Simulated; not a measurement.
Base system: HgS (space group P3_221, No. 154; a = 4.4667 Å, c = 9.7591 Å; made of chains). Axes: x lies along a and z along c of the hexagonal cell.

Structures relaxed with PBE (PAW; 420 eV plane waves; no spin-orbit coupling), earlier PAW set.

Base:

Simulated powder pattern, Mo Kα, λ = 0.71073 Å (kinematic, ideal powder, no thermal factors, no anomalous dispersion; the 8 strongest lines at most, above 2 %, up to 2θ = 40°):

```csv
2θ (°),I/Imax (%),hkl
11.34,100,(101)
12.54,22,(003)
13.46,76,(012)
16.41,22,(013)
18.79,26,(111)
19.83,28,(104)
21.59,21,(201)
22.80,21,(022)
```

Perturbation: the symmetric strain tensor [-0.0120 -0.0043 -0.0026; -0.0043 0.0032 -0.0092; -0.0026 -0.0092 0.0334], atoms relaxed at fixed cell.

Problem. Where do the lines fall after the change?

Solution. 
Simulated powder pattern, Mo Kα, λ = 0.71073 Å (kinematic, ideal powder, no thermal factors, no anomalous dispersion; the 8 strongest lines at most, above 2 %, up to 2θ = 40°):

```csv
2θ (°),I/Imax (%),hkl
11.19,53,(0 1 -1)
11.33,38,(1 -1 1)
11.36,71,(-1 1 1)
11.46,51,(101)
12.14,53,(003)
13.31,100,(1 0 -2)
13.39,50,(012)
22.85,23,(2 0 -2)
```

The indices refer to the base's conventional cell; one index is shown for lines that coincide. The space group is now P1 (No. 1).

Stability against distortions was not tested. No dispersion term is included, though the crystal is made of layers, chains or molecules, so its spacings can come out too wide.
